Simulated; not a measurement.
Step 1 of the relaxation of Si interstitial in polar orthorhombic ZrO2, charge 0: positions (Å) and forces (eV/Å). Calculation: PBE, PAW (plane waves to 420 eV). 2×2×2 shifted k-points, no spin polarisation. The relaxation began from the geometry relaxed at the charge before, with small random moves. Other starts of this defect can end lower.

```
97
Lattice="10.6476 0.0000 0.0000 0.0000 10.1959 0.0000 0.0000 0.0000 10.2564" Properties=species:S:1:pos:R:3:forces:R:3 pbc="T T T"
Zr     0.1324     1.3326     1.3278    0.2393    0.2649    0.2126
Zr     2.4818     1.4165     3.9632    0.3231   -0.0300    0.0586
Zr     2.8767     3.7335     1.1762   -0.9062   -0.1817   -0.0808
Zr     5.1149     3.7456     3.9756   -0.0832   -0.7483    0.1093
O      0.6773     0.4349     3.1825    0.2136    0.2311   -0.0588
O      1.2175     2.7212     0.0827    0.0272    0.1500   -0.1247
O      1.5302     2.9692     2.7062   -0.3234   -0.4109   -0.0769
O      1.9373     0.3721     0.6149    0.1967   -0.2202   -0.2179
O      3.2634     4.9669     3.0351    0.7116    0.6649   -0.4669
O      3.9061     2.3366     0.0287    0.1128   -0.0507   -0.0122
O      4.0481     2.4662     2.6137    0.7037   -0.2071   -0.1486
O      4.5861     4.7729     0.5434    0.1135    0.0936    0.0419
Zr     0.1125     1.2783     6.5341    0.0508    0.2202   -0.0746
Zr     2.4942     1.3288     9.0169   -0.2041    0.1925    0.1891
Zr     2.8892     3.5389     6.4347   -0.2318    0.5746   -0.2795
Zr     5.1660     3.7306     8.9854    0.0625   -0.0745   -0.1124
O      0.7440     0.2812     8.3131    0.0509   -0.0318    0.0314
O      1.0613     2.5959     5.2890    0.3242   -0.3470    0.2170
O      1.4327     2.6829     7.7686    0.3231   -0.0768    0.2879
O      1.9909     0.3236     5.7621   -0.2752   -0.3377    0.2502
O      3.4053     4.7467     8.2484    0.0763   -0.0560    0.0616
O      4.0215     2.0939     5.3290   -0.1534   -0.1287   -0.4692
O      4.1311     2.3331     7.7697   -0.0501   -0.0804    0.2511
O      4.6358     4.6766     5.7393   -0.1262    0.4150    0.4021
Zr     0.1614     6.4529     1.3036    0.1007   -0.3677    0.3457
Zr     2.4939     6.8623     3.8140    0.0080   -0.4492    0.8833
Zr     2.8758     8.9100     1.2828   -0.1865    0.1419    0.1555
Zr     5.1946     8.8929     3.9304   -0.2775    0.1170    0.2438
O      0.8010     5.4388     3.2106    0.0894    0.8302   -0.4545
O      1.2085     7.8123     0.0249    0.1650    0.2713   -0.0908
O      1.3891     7.9750     2.5525   -0.1534    0.3289   -0.3463
O      1.8637     5.4199     0.4882    0.4558   -0.3024    0.0788
O      3.3823     9.8862     3.2012    0.0118   -0.0279   -0.1336
O      3.8747     7.4533     0.0691    0.0922    0.0025   -0.0201
O      4.1262     7.5637     2.6190    0.0438   -0.1700   -0.1672
O      4.6264     9.8731     0.5992    0.0700    0.0469   -0.0511
Zr     0.1339     6.4906     6.4311    0.4577   -0.7130   -0.4753
Zr     2.5169     6.4355     8.9876   -0.3308   -0.2636    0.0307
Zr     2.8540     8.8676     6.5170    0.0252    0.1140   -0.3822
Zr     5.1767     8.8056     9.0331    0.0965    0.1317   -0.1196
O      0.7617     5.3913     8.1410   -0.1071   -0.0849    0.1139
O      1.2100     7.8686     5.1595   -0.0443    0.2337   -0.0736
O      1.4555     7.7803     7.7105    0.0292    0.2123    0.0841
O      1.9874     5.3767     5.4453    0.2471   -0.0839   -0.0760
O      3.3909     9.8261     8.3345    0.0780   -0.1070    0.0652
O      3.8924     7.4730     5.2146    0.0013    0.0399   -0.1515
O      4.1351     7.4295     7.7648    0.0103    0.0570    0.1583
O      4.6687     9.7659     5.8131    0.0331   -0.1968   -0.0588
Zr     5.4886     1.3952     1.3406   -0.0555    0.1645    0.1541
Zr     7.7887     1.3687     3.8797    0.0650    0.3634    0.1166
Zr     8.1281     3.7353     1.3041    0.2197   -0.0492    0.0286
Zr    10.2293     3.6657     3.9737    1.1643    0.9369    0.2122
O      6.0295     0.3696     3.1627   -0.0852    0.0091   -0.1041
O      6.5454     2.7385     0.0517   -0.0933   -0.0587    0.0506
O      6.7528     2.7494     2.6158   -0.0586   -0.0816   -0.0652
O      7.2765     0.3406     0.6256   -0.0550    0.0626   -0.0139
O      8.6757     4.8057     3.0815   -0.3611    0.1915   -0.1041
O      9.2119     2.3688     0.0547   -0.0351    0.0258    0.0136
O      9.3742     2.3246     2.6025   -0.3033   -0.2964   -0.2783
O      9.9099     4.7835     0.5635   -0.1560   -0.1066   -0.0959
Zr     5.5531     1.2947     6.4840    0.0284    0.1193   -0.0315
Zr     7.8498     1.3209     9.0577   -0.0515    0.1385   -0.1113
Zr     8.1059     3.7414     6.5050    0.1058    0.1101   -0.1615
Zr    10.5045     3.7490     9.0132    0.1266    0.1473   -0.0179
O      6.0849     0.2954     8.3285   -0.0769   -0.1346    0.1035
O      6.5455     2.7236     5.1940    0.0148    0.0396   -0.0987
O      6.7833     2.6802     7.7672    0.0297    0.0245    0.1104
O      7.2630     0.2848     5.6772    0.0962   -0.1526    0.0341
O      8.7086     4.7520     8.3174   -0.0173   -0.0171    0.0083
O      9.1127     2.3466     5.2421   -0.1037   -0.3596    0.1828
O      9.4410     2.3723     7.7790   -0.0551   -0.0353    0.0357
O      9.8487     4.8084     5.7362   -0.0538   -0.1844    0.0660
Zr     5.4771     6.4485     1.3422    0.0815    0.0721   -0.0464
Zr     7.7911     6.4596     3.8838    0.3490   -0.2074    0.1484
Zr     8.1354     8.8206     1.3271    0.2918    0.0110    0.0184
Zr    10.4389     8.9140     3.8561   -0.0141   -0.2789    0.0319
O      5.9626     5.4243     3.1630    0.0502    0.2655   -0.1699
O      6.5376     7.8209     0.0656   -0.0391    0.0001    0.0826
O      6.7743     7.8293     2.6259   -0.1360   -0.0233   -0.0581
O      7.2316     5.4347     0.5817   -0.1146    0.0938    0.0474
O      8.6878     9.8624     3.1446   -0.0731   -0.0856   -0.0923
O      9.2014     7.4717     0.0428   -0.1508    0.0121   -0.1352
O      9.4399     7.4701     2.5954   -0.1807    0.1691    0.1172
O      9.9328     9.8653     0.5754   -0.1032   -0.0797   -0.0645
Zr     5.4891     6.4337     6.4596   -0.0345   -0.1557   -0.1657
Zr     7.8201     6.4281     9.0361    0.0913    0.0186   -0.0314
Zr     8.1505     8.8079     6.4453   -0.1212    0.0296   -0.0501
Zr    10.4897     8.7953     9.0091    0.0477   -0.0841    0.2373
O      6.0873     5.3916     8.2463   -0.0994    0.0235   -0.0063
O      6.5424     7.8039     5.1901    0.0203   -0.0327   -0.0571
O      6.7846     7.7986     7.7514    0.0174   -0.0408    0.0211
O      7.2469     5.4168     5.6976   -0.0893    0.0927   -0.0707
O      8.7362     9.8535     8.2510   -0.0263   -0.0431   -0.0105
O      9.1986     7.4594     5.1596   -0.1673    0.1166   -0.0587
O      9.4548     7.4277     7.7179   -0.2543    0.2060    0.2038
O      9.9159     9.8307     5.7040   -0.0361   -0.1251   -0.0484
Si     2.1066     4.2373     3.9912   -1.6903   -0.3971    0.5742
```

The cell's energy here lies 0.73 eV above the relaxed end, reached after 14 steps.
